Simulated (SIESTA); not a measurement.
A self-consistent single point of a sheet of ZrSe₂ (3 atoms in the cell) with SIESTA.

Level of theory: GGA PBE, numerical atomic orbitals DZP, PseudoDojo PBE standard norm-conserving potentials (rewritten from UPF to PSML) run with SIESTA.

The change in words: lattice scaled in the plane by 0.98. Reference geometry:
```yaml
crystal:
  lattice:
    - [3.73673, 0.00000, 0.00000]
    - [-1.86837, 3.23611, 0.00000]
    - [0.00000, 0.00000, 17.09987]
  atoms:
    - { symbol: Zr, position: [0.00000, 0.00000, 0.50000] }
    - { symbol: Se, position: [0.33333, 0.66667, 0.59064] }
    - { symbol: Se, position: [0.66667, 0.33333, 0.40936] }
```

Reference input (self-consistent single point, DFT, GGA PBE, numerical atomic orbitals DZP, PseudoDojo PBE standard norm-conserving potentials (rewritten from UPF to PSML)): XC.functional = GGA; XC.authors = PBE; potentials = PseudoDojo PBE standard; PAO.BasisSize = DZP; PAO.EnergyShift = 0.01 Ry; MeshCutoff = 300 Ry; kgrid.MonkhorstPack = 7 7 1; OccupationFunction = MP; OccupationMPOrder = 0; ElectronicTemperature = 136 meV; MaxSCFIterations = 150; SCF.Mixer.Method = Pulay. This run's input differs from it in these lines:

```diff
@@ -12,4 +12,4 @@
 %block LatticeVectors
-     3.736733000    0.000000000    0.000000000
-    -1.868367000    3.236106000    0.000000000
+     3.661998000    0.000000000    0.000000000
+    -1.831000000    3.171384000    0.000000000
      0.000000000    0.000000000   17.099870000
@@ -19,4 +19,4 @@
      0.000000000    0.000000000   16.157035533  1
-    -0.000004161    4.076904739   19.085982935  2
-     3.530704201    2.038449312   13.228088132  2
+    -0.000004720    3.995366795   19.085982935  2
+     3.460089475    1.997680401   13.228088132  2
 %endblock AtomicCoordinatesAndAtomicSpecies
```

Log, with long lists cut:

```
        iscf     Eharris(eV)        E_KS(eV)     FreeEng(eV)     dDmax    Ef(eV) dHmax(eV)
   scf:    1    -7968.189835    -7973.467161    -7973.467161  1.639398 -4.083778  9.273897
   scf:    2    -7975.794266    -7975.117011    -7975.118194  0.114704 -4.614906  1.954639
   scf:    3    -7975.227026    -7975.186758    -7975.190094  0.037053 -4.674383  0.557866
   scf:    4    -7975.235669    -7975.216750    -7975.220682  0.038216 -4.635005  0.345802
   scf:    5    -7975.202515    -7975.213717    -7975.218785  0.018326 -4.688439  0.409364
   [... 2 lines left out ...]
   scf:    8    -7975.219193    -7975.219231    -7975.223118  0.000634 -4.655029  0.018458
   scf:    9    -7975.219151    -7975.219195    -7975.223128  0.000278 -4.655547  0.001786
   scf:   10    -7975.219184    -7975.219189    -7975.223128  0.000035 -4.655568  0.000103
   scf:   11    -7975.219190    -7975.219190    -7975.223128  0.000002 -4.655567  0.000006
SCF Convergence by DM+H criterion
max |DM_out - DM_in|         :     0.0000019089
max |H_out - H_in|      (eV) :     0.0000060704
SCF cycle converged after 11 iterations

Using DM_out to compute the final energy and forces

siesta: E_KS(eV) =            -7975.2192

siesta: E_KS - E_eggbox =     -7975.2192

siesta: Atomic forces (eV/Ang):
     1   -0.000000    0.000000   -0.000000
     2   -0.000206    0.000117    1.473745
     3    0.000206   -0.000117   -1.473745
   Tot    0.000000    0.000000    0.000000
   Max    1.473745
   Res    0.694730    sqrt( Sum f_i^2 / 3N )
   Max    1.473745    constrained

Stress tensor Voigt[x,y,z,yz,xz,xy] (kbar):      -40.80      -40.53      -37.18       -0.00        0.01        0.24
(Free)E + p*V (eV/cell)    -7970.3266
Target enthalpy (eV/cell)    -7975.2231

   [... lines left out ...]
siesta: FreeEng =     -7975.223128
   [... lines left out ...]

siesta: Cell volume =        198.591082 Ang**3

siesta: Pressure (static):
siesta:                Solid            Molecule  Units
siesta:           0.00026854          0.00018501  Ry/Bohr**3
siesta:           0.02465609          0.01698722  eV/Ang**3
siesta:          39.50340885         27.21652050  kBar

siesta: Electric dipole (a.u.)  =   -0.000000   -0.000000   -0.000000
siesta: Electric dipole (Debye) =   -0.000000   -0.000000   -0.000000
```

The run converged in 11 iterations. Against the reference run the free energy goes up by 53.5 meV/atom, the largest force goes from 1.000 to 1.474 eV/Å and the gap on the mesh goes from 0.446 to 0.269 eV.

The starting cell was generated: these elements placed on a structure prototype, without a prior relaxation; it need not be a known phase or ordering of this composition. Its lattice was rescaled in the plane by a random factor within 2.5 % of one. For this run, on top of that: lattice scaled in the plane by 0.98. Values carry the incompleteness of an atom-centred basis. Forces in this geometry exceed 1 eV/Å.
